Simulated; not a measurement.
**Response to strain in CdSe**

The reference is CdSe in the zinc blende structure (space group F-43m, No. 216; a = 6.196 Å). Axes: x, y, z lie along the cube axes.

Strains are applied to the cell and any free atomic positions relax; under biaxial strain the out-of-plane vector relaxes too.

Computed with DFT with PBE, PAW potentials and a 420 eV plane-wave cutoff, no spin-orbit coupling.

Notes on the quantities. energy relative to the base: free energy F.

| biaxial strain, plane normal [001], relaxed out of plane (%) | energy relative to the base (meV/atom) |
|---|---|
| 0 | 0.0 |
| 0.5 | 0.2 |
| 1 | 0.8 |
| 1.5 | 1.7 |
| 2 | 3.0 |
| 2.5 | ? |
| 3 | 6.6 |

**Question.** Fit ΔE = Aε² + Bε³ (ε in %) to the rows shown and predict the withheld row.

**Answer.** Least squares on the printed values gives A = 0.788 and B = -0.018 meV/atom (largest residual 0.0 meV/atom); this predicts 4.6 meV/atom, and the run gives 4.6 meV/atom, in agreement.

Stability against distortions was not tested.
